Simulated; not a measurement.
Consider W in the bcc (W type) structure (space group Im-3m, No. 229; relaxed with 0.1 eV smearing).

```yaml
crystal:
  lattice:
    - [-1.56765, 1.56765, 1.56765]
    - [1.56765, -1.56765, 1.56765]
    - [1.56765, 1.56765, -1.56765]
  atoms:
    - { symbol: W, position: [0.00000, 0.00000, 0.00000] }
```

Cartesian axes are those of the cell as printed.

Calculations: LDA, PAW, 420 eV (no SOC).

For the base:

```
Property                          Value
-----------------------------  --------
Shortest interatomic distance  271.5 pm
```

Modification: uniaxial strain ε_zz = +3.00 %, all other strain components held at zero, atoms relaxed at fixed cell.

### Question
What happens to the energy relative to the base?

### Answer
The energy increases by 23 meV/atom.

No phonon test of stability was made. All final runs are without spin polarisation.
